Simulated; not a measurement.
Functionals compared on SiH3 on the 1x1 (100) surface of monoclinic HfO2 (cut with top plane 2 O), one in a 1x1 cell, started at the site 'over Hf at depth 1.0 Å', in the program (plane waves, PAW). The structure was relaxed with PBE; the other rows are single points on it, each with its references at the same level. Cutoff 420 eV (500 eV for r2SCAN). The points keep PBE's geometry, so the relaxation of a polaron and the settling of charge on one site are left out.

Host crystal: monoclinic HfO2, with a band gap (PBE, scalar-relativistic without spin-orbit coupling).

Slab: 28 atoms, 9.3 Å thick at the start under the adsorbate (thin: gaps and levels are the slab's own); k 4x4x1, smearing 0.01 eV, dipole-corrected; 12 atoms held, the rest relaxed; no symmetry held; spin-polarised, no spin-orbit, no U, no dispersion correction. The starting moment vanished, and the covered slab is a metal: it has an odd number of electrons a cell, and its bands overlap at the Fermi level. At the end it is bonded to O. In PBE it is, or lies within 0.03 eV of, the lowest of the starts that converged. These notes are the PBE run's. RPBE: The program's check for a lower electronic state was not made. r2SCAN: The program's check for a lower electronic state was not made. Adsorption energies are against SiH4(g) − ½ H2(g). A negative adsorption energy means that the adsorbate is more stable on the surface than in its reference.

```json
[
 {"functional": "PBE", "adsorption energy (eV)": "0.37", "highest filled level below the top vacuum level (eV)": "2.88", "magnetic moment of the cell (μB)": "0.00", "rough cost of the single point": "–"},
 {"functional": "RPBE", "adsorption energy (eV)": "(withheld)", "highest filled level below the top vacuum level (eV)": "(withheld)", "magnetic moment of the cell (μB)": "0.00", "rough cost of the single point": "about 9 core-minutes (a rough figure)"},
 {"functional": "r2SCAN", "adsorption energy (eV)": "0.32", "highest filled level below the top vacuum level (eV)": "2.79", "magnetic moment of the cell (μB)": "0.00", "rough cost of the single point": "around 14 core-minutes (rough)"}
]
```

Q: Complete the blanks.

A: 
- RPBE, adsorption energy (eV): 0.67
- RPBE, highest filled level below the top vacuum level (eV): 2.64

The program is a quantum-chemistry and plane-wave code.
